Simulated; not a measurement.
Consider the following.

```
CELL_PARAMETERS angstrom
      3.41013     0.00000     0.00000
     -1.70506     2.95326     0.00000
      0.00000     0.00000     5.74021
ATOMIC_POSITIONS crystal
  Ti 0.00000 0.00000 0.00000
  S  0.33333 0.66667 0.24492
  S  0.66667 0.33333 0.75508
```

No spin polarisation.

Level of theory: Kohn–Sham DFT with the r2SCAN+rVV10 functional, run with PAW and 500 eV plane waves, without spin-orbit coupling. Γ-centred 16×16×8 mesh, Fermi–Dirac width 0.05 eV.

Q: What valence-band top at Γ (three highest levels, from the VBM) does the calculation give?

A: 0.00, 0.00, -0.15 eV.

Q: Estimate the smallest direct gap.

A: 0.61 eV.

No phonon test of stability was made. The final runs are not spin-polarised. The cell was made from ZrS2 by this change: Zr → Ti. A zero or small gap of TiS2 can be the functional's error rather than a property of the material.
